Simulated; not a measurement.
Mg on the Al site + O vacancy (Mg_Al+V_O) in corundum: one set of geometries, relaxed with PBE, evaluated (PAW, plane waves to 420 eV, 500 eV under r2SCAN) with PBE, r2SCAN.

Set-up: 120-site cell; 2×2×2 Γ-centred k-points; start: the Al site; O 1.87 Å away; charged states image-corrected; not converged in cell size; relaxed from one start, so a lower configuration may exist; flagged in the runs: a host whose relaxation on this sampling wasn't shown to rest.

| quantity | PBE | r2SCAN |
|---|---|---|
| host gap (eV) | 5.85 | 6.73 |
| ε(+1/0) above the VBM (eV) | 2.86 | 3.18 |
| neutral formation energy against fcc Al, hcp Mg, O2 molecule in a box (eV) | 6.87 | 7.42 |
| largest moment on one atom at charge 0, where the whole cell holds 1 μB (one unpaired electron) (μB) | 0.03 | 0.03 |

PBE narrows the gap by 0.88 eV against r2SCAN, the highest level run, and puts the +1/0 level 0.32 eV closer to the valence-band maximum.

The program is a quantum-chemistry and plane-wave code.
